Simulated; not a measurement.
A bare Be wire along [0001], 13 atoms a period, off equilibrium:

```
CELL_PARAMETERS angstrom
     16.00000     0.00000     0.00000
      0.00000    16.00000     0.00000
      0.00000     0.00000     3.57000
ATOMIC_POSITIONS crystal
  Be 0.35813 0.52048 0.00000
  Be 0.35813 0.60239 0.50000
  Be 0.42906 0.39761 0.00000
  Be 0.42906 0.47952 0.50000
  Be 0.42906 0.64334 0.00000
  Be 0.50000 0.35665 0.50000
  Be 0.50000 0.52048 0.00000
  Be 0.50000 0.60239 0.50000
  Be 0.57094 0.39761 0.00000
  Be 0.57094 0.47952 0.50000
  Be 0.57094 0.64334 0.00000
  Be 0.64187 0.52048 0.00000
  Be 0.64187 0.60239 0.50000
```

The numbers are results of PBE (plane waves to 420 eV, PAW), not measurements. Mesh 1×1×18. No spin polarisation. Isolated but for its images some 11 Å away. An idealised model, cut from the bulk lattice. Fermi–Dirac width 0.05 eV.

What forces act on the atoms (eV/Å, in the order given)?


```json
[
 {"atom": "Be1", "Fx": "0.423", "Fy": "0.585", "Fz": "0.000"},
 {"atom": "Be2", "Fx": "0.919", "Fy": "-0.531", "Fz": "0.000"},
 {"atom": "Be3", "Fx": "0.718", "Fy": "0.074", "Fz": "0.000"},
 {"atom": "Be4", "Fx": "-0.858", "Fy": "-0.496", "Fz": "0.000"},
 {"atom": "Be5", "Fx": "-0.295", "Fy": "-0.658", "Fz": "0.000"},
 {"atom": "Be6", "Fx": "0.000", "Fy": "1.061", "Fz": "0.000"},
 {"atom": "Be7", "Fx": "0.000", "Fy": "0.000", "Fz": "0.000"},
 {"atom": "Be8", "Fx": "0.000", "Fy": "0.991", "Fz": "0.000"},
 {"atom": "Be9", "Fx": "-0.718", "Fy": "0.074", "Fz": "0.000"},
 {"atom": "Be10", "Fx": "0.858", "Fy": "-0.496", "Fz": "0.000"},
 {"atom": "Be11", "Fx": "0.295", "Fy": "-0.658", "Fz": "0.000"},
 {"atom": "Be12", "Fx": "-0.423", "Fy": "0.585", "Fz": "0.000"},
 {"atom": "Be13", "Fx": "-0.919", "Fy": "-0.531", "Fz": "0.000"}
]
```
